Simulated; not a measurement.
Subject: the formation energy of WS2 (P6₃/mmc) from the elements. Reaction: 2 S (Fddd) + W (bcc) → WS2 (P6₃/mmc). A negative value means that the right-hand side lies lower. The value is per atom of the solid.

WS2 (P6₃/mmc), 6 atoms in the cell; spin state with PBE: run without spin, k-point mesh 12×12×4 on the run's own vectors.
```
WS2
1.0
    3.15411     0.00000     0.00000
   -1.57706     2.73154     0.00000
    0.00000     0.00000    12.14301
W S
2 4
Direct
  0.33333   0.66667   0.25000
  0.66667   0.33333   0.75000
  0.33333   0.66667   0.62032
  0.66667   0.33333   0.37968
  0.66667   0.33333   0.12032
  0.33333   0.66667   0.87968
```

S (Fddd), 32 atoms in the cell, k-point mesh 4×4×4 on the run's own vectors. Conventional cell: a = 10.321 Å, b = 12.692 Å, c = 24.375 Å, α = 90.00°, β = 90.00°, γ = 90.00°.

W (bcc, Im-3m), 1 atom in the cell; spin state with PBE: run without spin, k-point mesh 26×26×26 on the run's own vectors. Conventional cell: a = b = c = 3.159 Å, α = β = γ = 90.00°.

All numbers come from an electronic-structure code, plane waves with PAW, the program's default PAW set, cutoff 500 eV. The structures are at rest with PBE+D3(BJ); other levels are single points on them. Neutral cells; Fermi-Dirac smearing of at most 0.10 eV in the solids, energies taken to zero width. The lattices are those relaxed with PBE+D3(BJ), so at other levels the solids can be strained. Larger cells are relaxed from a start prepared with the learned potential CHGNet, on a coarser mesh till forces fall under 0.03 eV/Å, which some starts already meet. Static lattices, no vibrational contributions. No structure search was made; lower ones may exist. Spin-orbit coupling is left out. No Hubbard U is applied.

**Question.** What is the computed value (r2SCAN+D4)?

**Answer.** -0.92 eV/atom, for 2 S (Fddd) + W (bcc) → WS2 (P6₃/mmc).
